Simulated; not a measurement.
NiAs-type CoSb was calculated with PBEsol (plane waves, PAW).

Settings: plane-wave cutoff 520 eV, 18×18×12 k mesh (along the axes of the cell as run), Fermi–Dirac smearing 0.05 eV, no spin polarisation, scalar-relativistic PAW data made under PBE.

Energies at three volumes about the minimum:

```json
[
 {"V (Å³/atom)": "15.890", "E − E_lowest (meV/atom)": "3.19"},
 {"V (Å³/atom)": "16.214", "E − E_lowest (meV/atom)": "0.00"},
 {"V (Å³/atom)": "16.538", "E − E_lowest (meV/atom)": "2.97"}
]
```

Problem. Fit a parabola by hand: where is the minimum, and what is the bulk modulus?

Solution. Slopes: (0.00 − 3.19)/(16.214 − 15.890) = -9.846 and (2.97 − 0.00)/(16.538 − 16.214) = 9.167 meV/Å³. Curvature E″ = 2 × (9.167 − (-9.846))/(16.538 − 15.890) = 58.682 meV/Å⁶. From the middle of the first interval, the slope vanishes at V0 = 16.0520 − (-9.846)/58.682 = 16.220 Å³/atom. B = V0 E″ = 16.220 × 58.682 meV/Å³ × 0.1602 GPa per meV/Å³ = 152 GPa. The full Birch–Murnaghan fit to all volumes gives V0 = 16.213 Å³/atom and B0 = 152 GPa.

Shape and atoms are relaxed at each volume.
